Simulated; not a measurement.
The parent structure is CsPbBr3 in the cubic perovskite structure (space group Pm-3m, No. 221; a = 5.872 Å).

Perturbation: cell and atoms relaxed at a pressure of 4.2 GPa.

Levels (PAW): PBEsol (420 eV, no SOC); HSE06 (420 eV, no SOC).

The geometry is relaxed with PBEsol.

- PBEsol lowest conduction level above the VBM at special points: R 0.73 eV; M 1.46 eV; Γ 2.06 eV

Q: How does going to HSE06 change the lowest conduction level above the VBM at special points?

A: The lowest conduction level above the VBM at special points becomes R 1.32 eV; M 2.05 eV; Γ 2.78 eV (PBEsol: R 0.73 eV; M 1.46 eV; Γ 2.06 eV).

Single points use the geometry relaxed with PBEsol. The hybrid gap comes from the SCF mesh plus the semilocal run's edge points and a few special points and is an upper bound. The levels and masses belong to the bands next to the band gap. Load acts through the strain it causes; cell and atoms are relaxed under it. Stability against distortions was not tested. Many cubic perovskites are stable only at high temperature; tilts and polar distortions were not tested. This is not the structure that CsPbBr3 has at room temperature and ambient pressure.
